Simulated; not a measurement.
zinc blende BAs, (110) cell, strained to BP (held in plane at the lattice of BP): strain -5.43 and -5.43 % in plane, +2.15 % along the normal after relaxing.

```
CELL_PARAMETERS angstrom
      3.21619     0.00000     0.00000
      0.00000     4.54849     0.00000
      0.00000     0.00000     3.47379
ATOMIC_POSITIONS crystal
  B  0.00000 0.99512 0.00000
  As 0.50000 0.25488 0.00000
  B  0.50000 0.49512 0.50000
  As 0.00000 0.75488 0.50000
```

Levels used, each named beside its values: PBE (plane waves to 420 eV, PAW); r2SCAN (plane waves to 500 eV, PAW); PBE with spin-orbit coupling (plane waves to 420 eV, PAW); HSE06 (plane waves to 420 eV, PAW). Geometries and values that name no level are of the first. Values not marked SOC have no spin–orbit coupling; PBE gaps are too small against experiment. Its k-point mesh 10×7×9, Fermi–Dirac width 0.01 eV. HSE06 ran on meshes of its own (6×5×6); its edges and gaps are taken over the mesh and over extra points off it, mostly where PBE has its edges.

All levels ran on one geometry.

```json
[
 {"level": "PBE", "mesh": "10×7×9", "gap (eV)": "closed, bands overlapping by 0.1", "valence edge over the mean potential (eV)": "–", "conduction edge (eV)": "–"},
 {"level": "r2SCAN", "mesh": "10×7×9", "gap (eV)": "0.05 on the mesh points alone, where PBE too shows 0.08; probably closed between them, as in PBE", "valence edge over the mean potential (eV)": "–", "conduction edge (eV)": "–"},
 {"level": "HSE06", "mesh": "6×5×6", "gap (eV)": "0.52", "valence edge over the mean potential (eV)": "4.83", "conduction edge (eV)": "5.36"},
 {"level": "PBE+SOC", "mesh": "10×7×9", "gap (eV)": "closed, bands overlapping by 0.1", "valence edge over the mean potential (eV)": "–", "conduction edge (eV)": "–"}
]
```
